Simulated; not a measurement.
# ZnCu: response to strain

The parent structure is ZnCu in the CsCl type structure (space group Pm-3m, No. 221; a = 2.964 Å; relaxed with 0.1 eV smearing). Axes: x, y, z lie along the cube axes.

Strains are applied to the cell and any free atomic positions relax; under biaxial strain the out-of-plane vector relaxes too.

Calculations: plane-wave PAW DFT at the PBE level (unnamed code 420 eV), without spin-orbit coupling.

Candidates:
(a) biaxial strain +2.50 %, plane normal [111], relaxed out of plane
(b) biaxial strain −0.83 %, plane normal [111], relaxed out of plane
(c) biaxial strain −2.50 %, plane normal [111], relaxed out of plane

Problem. Order them by out-of-plane strain, lowest first.

Solution. (a) biaxial strain +2.50 %, plane normal [111], relaxed out of plane (-1.08 %), (b) biaxial strain −0.83 %, plane normal [111], relaxed out of plane (+0.43 %), (c) biaxial strain −2.50 %, plane normal [111], relaxed out of plane (+1.53 %)

Stability against distortions was not tested. All final runs are without spin polarisation.
